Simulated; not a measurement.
Starting structure for a Au slab with (110) faces (11 atoms a cell, 11 planes), at the in-plane lattice given, which is held fixed and is shorter than PBE's own for gold. The surface is the unreconstructed (1×1) one; real Au(110) forms missing rows, which this cell can't hold.

```xyz
11
Lattice="4.0800 0.0000 0.0000 0.0000 2.8850 0.0000 0.0000 0.0000 31.5000" Properties=species:S:1:pos:R:3 pbc="T T T"
Au     0.0000     0.0000     8.0000
Au     2.0400     1.4425     9.4425
Au     0.0000     0.0000    10.8850
Au     2.0400     1.4425    12.3275
Au     0.0000     0.0000    13.7700
Au     2.0400     1.4425    15.2125
Au     0.0000     0.0000    16.6550
Au     2.0400     1.4425    18.0975
Au     0.0000     0.0000    19.5400
Au     2.0400     1.4425    20.9825
Au     0.0000     0.0000    22.4250
```

These are PBE (plane waves to 420 eV, PAW) values and carry that method's errors.

Slab: 11 atoms; k 7x10x1, smearing 0.1 eV, dipole-corrected; all atoms relaxed; held to the start's symmetry, so lower structures may exist; no spin, no spin-orbit, no U.

### Question
Where do the atoms end up after relaxation, and how much energy is released?

### Answer
the energy falls by 0.22 eV. The slab thickens along its normal, inner planes included, largely because it is squeezed in the plane; the outward moves are thus not those of a surface on unstrained gold. Largest moves (Å, atoms counted from 1):

| atom | Δx | Δy | Δz |
|---|---|---|---|
| Au2 | 0.00 | 0.00 | -0.38 |
| Au10 | 0.00 | 0.00 | 0.38 |
| Au1 | 0.00 | 0.00 | -0.29 |
| Au11 | 0.00 | 0.00 | 0.29 |
| Au3 | 0.00 | 0.00 | -0.20 |
| Au9 | 0.00 | 0.00 | 0.20 |
| Au8 | 0.00 | 0.00 | 0.16 |
| Au4 | 0.00 | 0.00 | -0.16 |
| Au5 | 0.00 | 0.00 | -0.07 |
| Au7 | 0.00 | 0.00 | 0.07 |

Path of the relaxation:

```csv
step,E − E_final (eV),largest force component (eV/Å)
1,0.220,0.667
2,0.064,0.170
3,0.003,0.054
5,0.000,0.006
```
